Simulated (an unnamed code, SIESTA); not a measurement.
One structure in several programs: WS₂ (P1, 6 atoms in the cell)

Self-consistent single point.

```yaml
crystal:
  lattice:
    - [3.18422, 0.00000, 0.00000]
    - [-1.59211, 2.75761, 0.00000]
    - [0.00000, 0.00000, 12.97828]
  atoms:
    - { symbol: W, position: [0.33145, 0.66297, 0.24884] }
    - { symbol: W, position: [0.66929, 0.33883, 0.75059] }
    - { symbol: S, position: [0.33611, 0.66783, 0.63187] }
    - { symbol: S, position: [0.67055, 0.33755, 0.36929] }
    - { symbol: S, position: [0.66439, 0.32919, 0.12896] }
    - { symbol: S, position: [0.32821, 0.66362, 0.87044] }
```

Shared settings, as the unnamed code writes them: kpoints.mp_grid.grid = 6 6 2; magnetization.spin_orbit = true; scf.occupations.method = fixed. Potentials and cutoffs stand in the table.

```
code                                                                                                                                                         model  pressure (GPa)  largest force (eV/Å)  gap on the mesh (eV)       cutoff
------  ----------------------------------------------------------------------------------------------------------------------------------------------------------  --------------  --------------------  --------------------  -----------
SIESTA  GGA PBE with spin-orbit coupling, numerical atomic orbitals DZP, PseudoDojo PBE fully relativistic norm-conserving potentials (rewritten from UPF to PSML)               –                 0.957                 1.130  grid 350 Ry
unnamed                                                                                                            PBE with spin-orbit coupling, default PAW files            2.33                 0.596                 1.141       420 eV
```

Size of the force on each atom (eV/Å): Sizes of forces hide their directions.

```json
[
 {"code": "SIESTA", "W1": "0.249", "W2": "0.449", "S3": "0.957", "S4": "0.564", "S5": "0.620", "S6": "0.736"},
 {"code": "unnamed code", "W1": "0.250", "W2": "0.452", "S3": "0.596", "S4": "0.280", "S5": "0.270", "S6": "0.428"}
]
```

A dash marks a value that a program does not give, or that is left out as unsure.

Gaps are read on the mesh.

The spread over the programs that give each value: largest force within 0.361 eV/Å; gap on the mesh within 0.011 eV.

SIESTA uses small atom-centred bases, whose incompleteness enters pressures, forces and empty levels differently from a plane-wave cutoff.

The starting cell comes from a database of computed structures (which also holds hypothetical and non-ambient phases and stackings), without a prior relaxation at this level. Its atoms were displaced at random from the sites of space group no. 194.

Keys are those of the unnamed code.
